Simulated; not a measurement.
## The (100) surface of rock-salt PbTe in its 1x1 cell (cut with top plane Pb + Te, bottom plane Pb + Te), outermost plane spacing 3.29 Å in the ideal cut

Computed with PBE (plane waves to 420 eV, PAW).

Model: 18-atom slab, Pb9Te9, 26.3 Å thick at the start, 6x6x1 mesh, Fermi-Dirac 0.025 eV, dipole correction, all atoms relaxed; held to the start's symmetry, so lower structures may exist; no spin, no spin-orbit, no U.

The surface energy (mean of both faces) is 0.16 J/m^2. The surface energy before relaxation is 0.22 J/m², the ionisation potential (bulk valence edge below the top vacuum level) is 4.66 eV and the electron affinity (the ionisation potential less the bulk band gap) is 3.83 eV. The gap of the slab on its k-mesh comes out as 0.88 eV, the highest filled level below the top vacuum level is 4.69 eV and the energy released by relaxation is 0.16 eV. The cost comes out as around 5 core-minutes (rough).
